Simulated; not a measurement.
LiAgF₄ (C2/c): band-edge transport data

Here is the system:

```xyz
12
Lattice="5.4424 -2.9998 -0.0231 5.4424 2.9998 -0.0231 -1.8946 0.0000 4.5064" Properties=species:S:1:pos:R:3 pbc="T T T"
Li     4.0215    -1.9870     3.3566
Li     4.9688     1.9870     1.1035
Ag     1.7739     1.4999     2.2416
Ag     2.7212    -1.4999    -0.0116
F      5.5877    -0.8299     2.9859
F      3.4026     0.8299     1.4742
F      2.4553    -0.8299     3.7274
F      6.5350     0.8299     0.7327
F      8.1343    -0.6156     3.6639
F      0.8559     0.6156     0.7963
F     -0.0914    -0.6156     3.0494
F      9.0816     0.6156     1.4107
```

Level of theory: PBEsol, rigid bands (plane waves, PAW, scalar-relativistic). Geometry: cell and atoms relaxed with PBEsol.

| Property | Result |
|---|---|
| band gap | 1.50 eV |
| electron conductivity mass (300 K, dilute) | 3.7 (x), 7.7 (y), 3.4 (z) mₑ |
| effective density of states N_c (300 K) | 8.9e20 cm⁻³ |
| density-of-states mass, electrons | 10.8 mₑ |
| Seebeck coefficient, n-type 1e19 cm⁻³, 300 K | -605 μV/K |

Rigid bands; masses and Seebeck coefficients take one relaxation time τ for all states and one kind of carrier; polarons and phonon drag are left out. Spin-orbit coupling is left out. The masses are for the Cartesian axes, from the diagonal of the conductivity tensor. Its xz term is nearly as large as xx and zz, so x and z are not principal axes, and conduction within the xz plane is far more anisotropic than the similar x and z masses suggest.

Computed structure with no diffraction record at hand here (it may be known, metastable or hypothetical): LiAgF4 (C2/c).
